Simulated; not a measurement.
Surface: beta-cristobalite SiO2(111) with single silanols, 2x2 cell, lowest Si atoms H-capped and held; cell 10.3 x 10.3 Å at 60°; in-plane lattice constant set by hand; about 7 Å thick over the host's atoms, 24 atoms held. Calculation: PBE-D3(BJ) (plane waves to 420 eV, PAW). k mesh 1 x 1 x 1. The slab states were run without spin polarisation. A thicker slab, a larger cell or a denser mesh can move such energies by a tenth of an eV or more. Energies are static: no zero-point or thermal part. Each state was relaxed from one prepared geometry.

End state of this step: BDMAS exchanges its H ligand with the surface O-H group. Atoms near the product:

```
atom     x (Å)   y (Å)   z (Å)
------  ------  ------  ------
Si(0)   10.239   0.066   7.626
O(17)   11.736   0.708   7.502
O(48)    9.922  -0.299   9.193
H(49)    9.923   0.457   9.800
H(51)   10.591   2.198  10.872
O(52)   12.715   4.104   9.215
H(53)   12.426   4.755   9.869
Si(a0)   7.524   4.085  10.746
N(a1)    6.372   2.930  11.243
C(a2)    6.738   1.620  11.756
H(a3)    7.812   1.593  11.988
H(a4)    6.189   1.397  12.688
H(a5)    6.514   0.819  11.032
C(a6)    4.967   3.062  10.888
H(a7)    4.320   2.942  11.776
H(a8)    4.774   4.052  10.458
H(a9)    4.660   2.307  10.147
N(a10)   6.993   5.661  11.192
C(a11)   7.438   6.875  10.534
H(a12)   8.144   7.446  11.172
H(a13)   7.936   6.633   9.586
H(a14)   6.585   7.532  10.301
C(a15)   6.318   5.915  12.453
H(a16)   6.969   6.446  13.172
H(a17)   5.420   6.538  12.294
H(a18)   6.003   4.968  12.909
H(a19)  11.226   2.026  10.502
H(a20)   8.818   3.628  11.338
```

### Question
What energy does it take to move H2 into the gas, one a cell, with the surface relaxed behind it, and what are its closest contacts before it leaves?

### Answer
0.11 eV. Its closest contacts to the rest of the cell: H(51)...H(49) 2.15 Å, H(a19)...H(49) 2.16 Å, H(51)...H(a20) 2.33 Å.

Here BDMAS is SiH2(NMe2)2. The cristobalite slab is an idealised model of a hydroxylated silica surface, not a relaxed bulk phase.
